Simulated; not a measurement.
Be (Im-3m, No. 229, 1 atoms in the cell; start mp-20; high-temperature phase): properties by level of theory

```csv
level (code),lattice constant a (Å),cohesive energy (eV/atom)
LDA,2.461,4.13
PBE-D3(BJ),[?],4.00
r²SCAN+rVV10,[?],3.79
```

**Question.** Some entries are withheld; supply them.

**Answer.** 
- PBE-D3(BJ), lattice constant a (Å): 2.448
- r²SCAN+rVV10, lattice constant a (Å): 2.499

Caveats: the relaxation could not lower the start's symmetry, so the cell can be a saddle point above a distorted one (LDA, PBE-D3(BJ), r²SCAN+rVV10). The program's density-functional and Hartree–Fock values are scalar-relativistic unless marked +SOC, with PAW data made under PBE.

The computed numbers hold no vibrational or temperature effects.

A start named mp-… is a Materials Project structure, which need not be a measured phase.
